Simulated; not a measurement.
**SiF4 (I-43m, No. 217, 5 atoms in the cell)**

These are HSE06 (PAW) values and carry that method's errors.

Run with plane-wave cutoff 460 eV, 6×6×6 k mesh, Fermi–Dirac smearing 0.01 eV, scalar-relativistic PAW data made under PBE.

Cell (relaxed at this level):

```cif
data_F4Si
_chemical_formula_sum 'Si1 F4'
_space_group_name_H-M_alt 'P 1'
_space_group_IT_number 1
_cell_length_a 4.93085
_cell_length_b 4.93085
_cell_length_c 4.93085
_cell_angle_alpha 109.471
_cell_angle_beta 109.471
_cell_angle_gamma 109.471
loop_
_space_group_symop_operation_xyz
  'x, y, z'
loop_
_atom_site_label
_atom_site_type_symbol
_atom_site_fract_x
_atom_site_fract_y
_atom_site_fract_z
_atom_site_occupancy
Si1 Si 0.00000 0.00000 0.00000 1
F1 F 0.68388 0.68388 0.68388 1
F2 F 0.31612 0.00000 0.00000 1
F3 F 0.00000 0.00000 0.31612 1
F4 F 0.00000 0.31612 0.00000 1
```

- band gap = 10.27 eV (on the SCF k mesh) (indirect)
- smallest direct gap on the k points sampled = 10.64 eV

Note: the relaxation could not lower the start's symmetry, so the cell can be a saddle point above a distorted one.
